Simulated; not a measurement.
Hypothetical rock salt ZnS, response to strain

The parent structure is ZnS in the rock salt structure (space group Fm-3m, No. 225; a = 5.0181 Å; a hypothetical phase, not in the database extracts checked; relaxed with 0.1 eV smearing). Axes: x, y, z lie along the cube axes.

Strains are applied to the cell and any free atomic positions relax; under biaxial strain the out-of-plane vector relaxes too.

The values are results of PBEsol (plane waves to 420 eV, PAW, scalar-relativistic without spin-orbit coupling), not measurements.

Notes on the quantities. energy relative to the base: free energy F; pressure: mean of the normal stresses, compression positive.

| case | energy relative to the base | pressure | shortest interatomic distance |
|---|---|---|---|
| base | 0 meV/atom | 0.0 GPa | 250.9 pm |
| biaxial strain +0.55 %, plane normal [110], relaxed out of plane | +0.5 meV/atom | -0.7 GPa | 251.1 pm |
| tensor shear ε_yz = +2.93 % | +9.3 meV/atom | 0.1 GPa | 250.9 pm |
| tensor shear ε_xy = +0.50 % | +0.3 meV/atom | 0.0 GPa | 250.9 pm |

A biaxial case was relaxed in a doubled cell and then solved in the primitive one. Whether these cells are dynamically stable was not tested. The base started in Pnma and relaxed to Fm-3m at this level. The final runs are not spin-polarised.

The program is an electronic-structure code.
